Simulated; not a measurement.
## Equilibrium volume per atom of perovskite-rhombo BaTiO₃ (model structure) at several levels of theory

No measured value is used here.

| level (code) | value (Å³/atom) |
|---|---|
| LDA | 12.28 |
| PBEsol | [?] |
| r²SCAN | 13.03 |

Question: Some entries are withheld; supply them.

Answer: 
- PBEsol, value (Å³/atom): 12.70

The program's density-functional and Hartree–Fock values are scalar-relativistic unless marked +SOC, with PAW data made under PBE.

A model structure was made by putting elements into a prototype or built by hand; it is no filed structure, need not be a known phase, and can be a saddle point held by its symmetry.
